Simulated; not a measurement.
## CdTe: response to strain

The parent structure is CdTe in the zinc blende structure (space group F-43m, No. 216).

```
CELL_PARAMETERS angstrom
      0.00000     3.24436     3.24436
      3.24436     0.00000     3.24436
      3.24436     3.24436     0.00000
ATOMIC_POSITIONS crystal
  Cd 0.00000 0.00000 0.00000
  Te 0.25000 0.25000 0.25000
```

Strains are applied to the cell and any free atomic positions relax.

Calculations: PBEsol, scalar-relativistic without spin-orbit coupling.

Candidates:
(a) isotropic strain +1.50 %
(b) isotropic strain +2.00 %
(c) isotropic strain +0.50 %

Notes on the quantities. energy relative to the base: free energy F.

Q: Order them by energy relative to the base, lowest first.

A: (c) isotropic strain +0.50 % (+0.9 meV/atom), (a) isotropic strain +1.50 % (+8.4 meV/atom), (b) isotropic strain +2.00 % (+15 meV/atom)

Stability against distortions was not tested.
